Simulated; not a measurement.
Band structure of the (100) slab of TiO2 (cut from a parent of space group no. 136; 12 atoms in the cell).

```yaml
crystal:
  lattice:
    - [2.92932, 0.00000, 0.00000]
    - [0.00000, 4.55338, 0.00000]
    - [0.00000, 0.00000, 22.29950]
  atoms:
    - { symbol: Ti, position: [0.00000, 0.50000, 0.37668] }
    - { symbol: Ti, position: [0.50000, 0.00000, 0.47982] }
    - { symbol: Ti, position: [0.00000, 0.50000, 0.58296] }
    - { symbol: Ti, position: [0.50000, 0.00000, 0.68609] }
    - { symbol: O, position: [0.50000, 0.69568, 0.41704] }
    - { symbol: O, position: [0.50000, 0.30432, 0.33632] }
    - { symbol: O, position: [0.00000, 0.19568, 0.43945] }
    - { symbol: O, position: [0.00000, 0.80432, 0.31391] }
    - { symbol: O, position: [0.50000, 0.69568, 0.62332] }
    - { symbol: O, position: [0.50000, 0.30432, 0.54259] }
    - { symbol: O, position: [0.00000, 0.19568, 0.64573] }
    - { symbol: O, position: [0.00000, 0.80432, 0.52018] }
```

Level of theory: PBE, PAW files (plane waves).

Settings: kpoints.mp_grid.grid = 5 4 1; hamiltonian.xc = pbe; hamiltonian.pseudopotentials = {kind: paw} (the program's default PAW files); scf.occupations.method = cold; scf.occupations.width = 0.272 eV; kpoints.band_path.npoints = 6; efield.axis = 3; efield.dipole_correction = true.

The starting cell comes from a database of computed structures (which also holds hypothetical and non-ambient phases and stackings), without a prior relaxation at this level. The slab is cut from that crystal, and its faces are unrelaxed. Its lattice was rescaled in the plane by a random factor within 2.5 % of one. Spin polarisation is off, so a magnetic state, if there is one, cannot be reached.

Levels in eV from the Fermi level, bands 45 to 52:
```
point     45     46     47     48    49    50    51    52
-----  -----  -----  -----  -----  ----  ----  ----  ----
Γ      -0.75  -0.48  -0.30   0.17  0.17  0.42  0.63  0.80
X      -1.17  -0.70  -0.53  -0.51  0.04  0.42  0.47  1.30
S      -0.87  -0.71  -0.08   0.01  0.04  0.41  0.44  1.28
Y      -0.78  -0.45  -0.17  -0.05  0.04  0.24  0.32  1.02
```

Bands cross the Fermi level along this path, so the cell is metallic at this level.

Keys are those of the program.
